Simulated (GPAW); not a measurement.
A worked fit of the energy against the vacuum, with one run withheld: a (110) slab of CsBr (cut from a parent of space group no. 221; 4 atoms in the cell)

```xyz
4
Lattice="4.2686 0.0000 0.0000 0.0000 6.0366 0.0000 0.0000 0.0000 33.0183" Properties=species:S:1:pos:R:3 pbc="T T T"
Cs     0.0000     3.0183    15.0000
Br     2.1343     0.0000    15.0000
Cs     0.0000     0.0000    18.0183
Br     2.1343     3.0183    18.0183
```

Computed with PBE, GPAW PAW datasets PBE (gpaw-data 1.0.1) (plane waves; GPAW).

Base settings: mode = pw; ecut = 600 eV; xc = PBE; kpts = 3 2 1; mesh shift (steps) = 0 0 0; occupations.name = fermi-dirac; occupations.width = 0.02 eV; nbands = -8; symmetry.symmorphic = false; symmetry.tolerance = 0.0005. In these runs: nbands = -4; convergence.bands = -2.

The last step of the ladder, which sets the zero, is vacuum between outermost atoms (Å) = 30.0.

The starting cell has typed, rounded lattice constants, without a prior relaxation at this level. The slab is cut from that crystal, and its faces are unrelaxed. Its lattice was rescaled by up to half a per cent. Spin polarisation is off, though cut faces can carry moments; a gap of a slab can lie between surface states.

The differences are negative here: closer images bind.

An empirical form: the interaction of two facing surfaces decays exponentially with the gap, by the tails of the wave functions or, on ionic faces, by the in-plane pattern of charges: ln|ΔF| = a + b·d. One k-point is taken across the vacuum.

| vacuum (Å) | size of F less the last step's (meV/atom) | ln of it |
|---|---|---|
| 4.0 | 65.19 | 4.177 |
| 5.0 | 21.09 | 3.049 |
| 6.0 | ? | ? |
| 7.0 | 1.94 | 0.663 |
| 8.0 | 0.64 | -0.446 |

**Question.** Fit the line to the 4 rows given and predict the withheld one.

**Answer.** Means: x̄ = 6.0000, ȳ = 1.8607. Σ(x − x̄)(y − ȳ) = -11.63 and Σ(x − x̄)² = 10.00, so b = -1.163 and a = ȳ − b·x̄ = 8.8387; the decay length is 0.86 Å. The largest residual of the fitted rows is 0.035. At x = 6.0 the line gives 1.861, that is 6.43 meV/atom. The run gave 6.35 meV/atom, a miss of 0.08 meV/atom (1 %). The table is a window of a longer ladder. The rows were chosen because the form fits them, the withheld one included, so this shows the method and is no test of the form.

Left out of this page: 7 runs of the series outside the window shown, repeating another row's setting, or not comparable.
